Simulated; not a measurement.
Related cells compared by their band gap.

Cell A: SnC (zinc blende, F-43m), 2 atoms in the cell; this is a structure built by hand that this text hasn't matched to a measured one, k-point mesh 12×12×12 on the run's own vectors.
```
SnC
1.0
    0.00000     2.54390     2.54390
    2.54390     0.00000     2.54390
    2.54390     2.54390     0.00000
Sn C
1 1
Cartesian
  0.00000   0.00000   0.00000
  1.27195   1.27195   1.27195
```

Cell B: SnC (wurtzite, P6₃mc), 4 atoms in the cell; this is a structure built by hand that this text hasn't matched to a measured one, k-point mesh 12×12×6 on the run's own vectors.
```
CELL_PARAMETERS angstrom
      3.59156     0.00000     0.00000
     -1.79578     3.11038     0.00000
      0.00000     0.00000     5.88005
ATOMIC_POSITIONS crystal
  Sn 0.33333 0.66667 0.00031
  C  0.66667 0.33333 0.12469
  Sn 0.66667 0.33333 0.50031
  C  0.33333 0.66667 0.62469
```

Computed with an electronic-structure code (plane waves, PAW), its PAW set soft_1, cutoff 420 eV. The structures are at rest with PBE; other levels are single points on them. HSE06 runs on coarser k-point meshes, which give the PBE gaps of the finer ones within 0.03 eV. Neutral cells; Fermi-Dirac smearing of at most 0.05 eV in the solids, energies taken to zero width. The lattices are those relaxed with PBE, so at other levels the solids can be strained, which adds to the spread. The runs are scalar-relativistic, without spin-orbit coupling. A dispersion term ran beside these levels; it doesn't touch the electrons. Gaps are highest filled to lowest empty Kohn-Sham level on the run's k-point mesh, states of defects and surfaces included; edges off the mesh make the true gap smaller, and under 0.08 eV counts as none; a gap is called direct where the least direct separation is within 0.02 eV of it.

Question: What does PBE give for the band gap of each cell (eV)?

Answer: 
```json
[
 {"cell": "A", "PBE": "0.62 (direct)"},
 {"cell": "B", "PBE": "0.79 (direct)"}
]
```

With PBE the value of B exceeds that of A by 0.17 eV.

Question: How do the other levels compare?

Answer: 
| system | HSE06 |
|---|---|
| A | 1.40 |
| B | 1.60 |

With HSE06 the value of B exceeds that of A by 0.2 eV.

The program is a quantum-chemistry and plane-wave code.
